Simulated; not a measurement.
Base system: GeS in the GeS type structure (space group Pnma, No. 62; layered, stacked along the Cartesian x axis).

```
GeS
1.0
   10.66092     0.00000     0.00000
    0.00000     3.68123     0.00000
    0.00000     0.00000     4.35573
Ge S
4 4
Cartesian
  6.65834   2.76092   2.76563
  9.33304   0.92031   0.58776
  4.00258   0.92031   1.59010
  1.32788   2.76092   3.76797
  3.72410   2.76092   4.33405
  1.60636   0.92031   2.15618
  6.93682   0.92031   0.02168
  9.05456   2.76092   2.19955
```

Level of theory: PBE-D3(BJ), no spin-orbit coupling.

Before the change:

- Shortest interatomic distance = 2.462 Å
- In-plane lattice parameter a = 3.681 Å

Modification: a free-standing slab of 1 layer (4 atoms, 4 a layer) is cut normal to the stacking axis, with 15 Å of vacuum and the in-plane cell relaxed.

Problem. Predict the new excess energy per area of both faces.

Solution. The excess energy per area of both faces (slab less bulk energy over the cell's area: twice a surface energy) is 0.57 J/m².

Problem. What does the calculation give for the shortest interatomic distance after the change?

Solution. The shortest interatomic distance drops by 0.054 Å, from 2.462 Å to 2.408 Å.

Problem. How does this affect the in-plane lattice parameter a?

Solution. The in-plane lattice parameter a grows by 0.005 Å to 3.686 Å.

Problem. How does this affect the gap character?

Solution. The gap character is indirect, k = (0, 3/8, 0) in the run's primitive reciprocal basis → Γ–X (82 % along).

The excess energy carries the mismatch between the slab's and the bulk's meshes. Whether these cells are dynamically stable was not tested. The D3 term's C6 switches between coordination references near this geometry, which can add small steps to energies. Labels are those of the standard path for the cell's own space group.
